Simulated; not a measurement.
Surface: Si(100) 2x1 dimer surface, one row of 4 dimers, 5 layers, bottom layer H-capped and fixed, every top atom capped by H; cell 7.7 x 15.3 Å; one H replaced by OH; about 5 Å thick over the host's atoms, 24 atoms held; the lower dihydride is canted and the layers over it are shifted sideways by a few tenths of an Å, alike in all states. Method: PBE-D3(BJ) (plane waves to 420 eV, PAW). Sampling: 2x1x1 k points. The slab states were run without spin polarisation. Results hold for this slab, coverage and mesh. Energies are static: no zero-point or thermal part. Each state was relaxed from one prepared geometry.

End state of this step: H2O attacks the fragment of ZrCl4 (once exchanged) and HCl forms. Atoms near the product:

```csv
atom,x (Å),y (Å),z (Å)
H(30),1.122,4.443,9.012
H(31),4.632,4.452,9.009
H(60),1.162,8.291,9.023
O(63),4.739,8.366,9.103
Zr(a0),5.622,8.277,10.792
Cl(a2),7.103,10.116,10.896
Cl(a3),6.803,6.247,10.940
Cl(a4),2.824,6.014,11.124
O(b0),4.315,8.468,12.247
H(b1),3.197,7.055,11.837
H(b2),3.913,9.156,12.794
```

Task: What energy does it take to move HCl into the gas, one a cell, with the surface relaxed behind it, and what are its closest contacts before it leaves?

Result: 0.24 eV. Its closest contacts to the rest of the cell: H(b1)...O(b0) 1.85 Å, H(b1)...H(b2) 2.42 Å, H(b1)...Zr(a0) 2.91 Å.
